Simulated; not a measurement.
Base system: BAs in the zinc blende structure (space group F-43m, No. 216; a = 4.7679 Å). Axes: x, y, z lie along the cube axes.

Modification: uniaxial strain ε_yy = +2.08 %, all other strain components held at zero; the atoms relax in the strained cell.

Levels (PAW): PBEsol (420 eV, no spin-orbit coupling); r2SCAN (500 eV, without spin-orbit coupling); HSE06 (420 eV, no spin-orbit coupling).

At the geometry relaxed with PBEsol, these levels gave the following band gaps, in shuffled order: (a) 1.23 eV, (b) 0.95 eV, (c) 1.68 eV.

Match each gap to its level.

(a) r2SCAN; (b) PBEsol; (c) HSE06.

Single points use the geometry relaxed with PBEsol. The hybrid gap comes from the SCF mesh plus the semilocal run's edge points and a few special points and is an upper bound. No phonon test of stability was made.
